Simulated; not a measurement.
# Reaction energies with gases

Each row is products less reactants, as written. Values in eV.

Computed with an electronic-structure code (plane waves, PAW), its PAW set soft_1, cutoff 420 eV. The structures are at rest with PBE; other levels are single points on them. Neutral cells; Fermi-Dirac smearing of at most 0.10 eV in the solids, energies taken to zero width. The lattices are those relaxed with PBE, so at other levels the solids can be strained, which adds to the spread. Space groups of crystals are read within 0.01 Å. Static lattices, no vibrational contributions. No structure search was made; lower ones may exist. Spin-orbit coupling is left out. No Hubbard U is applied.

```tsv
system	PBEsol	LDA
1/4 Si (diamond) + 1/6 MoF6 (gas) → 1/6 Mo (bcc) + 1/4 SiF4 (gas)	-0.99	-1.00
1/4 Si (diamond) + 1/6 WF6 (gas) → 1/6 W (bcc) + 1/4 SiF4 (gas)	-0.77	?
WF6 (gas) → W (bcc) + 6 F (atom)	27.17	29.94
SiF4 (gas) + 2 H2O (gas) → SiO2 (quartz) + 4 HF (gas)	1.27	1.14
2 BaO (rock salt) + O2 (gas) → 2 BaO2 (I4/mmm)	-1.48	-2.08
```

Q: What belongs in the gaps?

A: 
- 1/4 Si (diamond) + 1/6 WF6 (gas) → 1/6 W (bcc) + 1/4 SiF4 (gas), LDA: -0.79

The program is a quantum-chemistry and plane-wave code.
